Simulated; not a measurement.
**What Nb → V does to NbN**

Consider NbN in the rock salt structure (space group Fm-3m, No. 225; a = 4.4112 Å).

Now apply this change: every Nb is replaced by V, then cell and atoms are relaxed.

The values are results of r2SCAN, no spin-orbit coupling, not measurements. Γ-centred 19×19×19 mesh, Fermi–Dirac width 0.05 eV, for the changed cell.

```csv
quantity,base,changed,shift
density,8.27 g/cm³,6.25 g/cm³,-2.027 g/cm³
lattice parameter a,4.411 Å,4.103 Å,-0.308 Å
space group,Fm-3m (No. 225),Fm-3m (No. 225),–
shortest interatomic distance,2.206 Å,2.051 Å,-0.1542 Å
band gap,zero,zero,–
magnetic state,not spin-polarised,weakly magnetic (sensitive to the mesh),–
largest site moment,0.00 μB,0.30 μB,+0.30 μB
```

Final structure:

```
CELL_PARAMETERS angstrom
      0.00000     2.05144     2.05144
      2.05144     0.00000     2.05144
      2.05144     2.05144     0.00000
ATOMIC_POSITIONS crystal
  N  0.00000 0.00000 0.00000
  V  0.50000 0.50000 0.50000
```

Other magnetic orders, which the real material may have, were not ruled out. Whether these cells are dynamically stable was not tested. Starting moments died away, wholly or in part, for Nb → V; another magnetic solution may exist. Spin-polarised in the final run: VN; the other runs are not.
